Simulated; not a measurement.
Take GaP in the zinc blende structure (space group F-43m, No. 216; a = 5.5060 Å) as the base.

Now apply this change: the cell is scaled by 1.0135 in all directions, atoms relaxed at fixed cell.

Levels (PAW): PBE (420 eV, without spin-orbit coupling); PBE+SOC (420 eV, with spin-orbit coupling).

The geometry is relaxed with PBE.

| Item | Result |
|---|---|
| PBE valence-band top at Γ | 0.00, 0.00, 0.00 eV |
| PBE band gap | 1.25 eV |

Problem. How does going to PBE+SOC change the valence-band top at Γ and the band gap, and what are the hole masses along [100] with PBE+SOC?

Solution. The valence-band top at Γ (three highest Kramers pairs, from the VBM) goes from 0.00, 0.00, 0.00 eV to 0.00, 0.00, -0.08 eV; the hole mass (degenerate bands, along [100]) amounts to 0.11, 0.41 mₑ (at Γ); the band gap decreases by 0.026 eV (1.25 eV → 1.23 eV). The threefold valence maximum splits by Δso ≈ 0.08 eV.

Single points use the geometry relaxed with PBE. The spin-orbit shifts are approximate. The cells carry an imposed strain or load. Effective masses come from finite differences of ±0.01 Å⁻¹. Whether these cells are dynamically stable was not tested. The real GaP has an indirect gap at ambient pressure; PBE orders its close-lying valleys differently.
